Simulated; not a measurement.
Start of a relaxation of MoTe2 on TaSe2 (TaSe2 trigonal-prismatic (1H); MoTe2 trigonal-prismatic (1H); facing Te atop Se, which symmetry holds and which is mostly a maximum against sliding; layers strained to one cell):

```xyz
6
Lattice="3.4374 0.0000 0.0000 -1.7187 2.9769 0.0000 0.0000 0.0000 28.0800" Properties=species:S:1:pos:R:3 pbc="T T T"
Se     1.7187     0.9923     9.0000
Ta     0.0000     1.9846    10.6800
Se     1.7187     0.9923    12.3600
Te     1.7187     0.9923    15.4600
Mo     0.0000     1.9846    17.2700
Te     1.7187     0.9923    19.0800
```

The numbers are results of PBE+D3(BJ) (plane waves to 420 eV, PAW), not measurements. Spin–orbit coupling is left out; the runs are not spin-polarised. Its k-point mesh 15×15×1, Fermi–Dirac width 0.05 eV. A dipole correction is on.

Held fixed: the whole cell; free forces relaxed under 0.012 eV/Å.

**Question.** What does it relax into, and how much energy is released?

**Answer.** The energy falls by 0.193 eV, and the end has space group P3m1, which the start had and the run cannot lower; the largest move of an atom within the cell is 0.346 Å (Te6).

```xyz
6
Lattice="3.4374 0.0000 0.0000 -1.7187 2.9769 0.0000 0.0000 0.0000 28.0800" Properties=species:S:1:pos:R:3 pbc="T T T"
Se     1.7187     0.9923     8.6861
Ta     0.0000     1.9846    10.3711
Se     1.7187     0.9923    12.0435
Te     1.7187     0.9923    15.7398
Mo     0.0000     1.9846    17.5832
Te     1.7187     0.9923    19.4263
```
